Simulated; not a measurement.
Consider Y in the hcp (Mg type) structure (space group P6_3/mmc, No. 194; a = 3.652 Å, c = 5.703 Å; relaxed with 0.1 eV smearing). Axes: x lies along a and z along c of the hexagonal cell.

Structures relaxed with PBE/PAW, no SOC.

Base:

Simulated powder pattern, Cu Kα1, λ = 1.54056 Å (kinematic, ideal powder, no thermal factors, no anomalous dispersion; the 8 strongest lines at most, above 2 %, up to 2θ = 90°):

```csv
2θ (°),I/Imax (%),hkl
28.19,24,(100)
31.34,24,(002)
32.34,100,(101)
42.66,15,(102)
49.90,19,(110)
56.43,20,(103)
60.12,22,(112)
60.72,16,(201)
```

Now apply this change: the cell is compressed by 3.00 % along x with no lateral relaxation, atoms relaxed at fixed cell.

After the change:

Simulated powder pattern, Cu Kα1, λ = 1.54056 Å (kinematic, ideal powder, no thermal factors, no anomalous dispersion; the 8 strongest lines at most, above 2 %, up to 2θ = 90°):

```tsv
2θ (°)	I/Imax (%)	hkl
28.86	26	(100)
31.34	39	(002)
32.34	56	(011)
32.93	100	(101)
43.13	17	(102)
50.31	20	(110)
56.81	21	(103)
60.49	23	(112)
```

The indices refer to the base's conventional cell; one index is shown for lines that coincide. The space group is now Cmcm (No. 63).

The cells carry an imposed strain or load. Stability against distortions was not tested. All final runs are without spin polarisation.
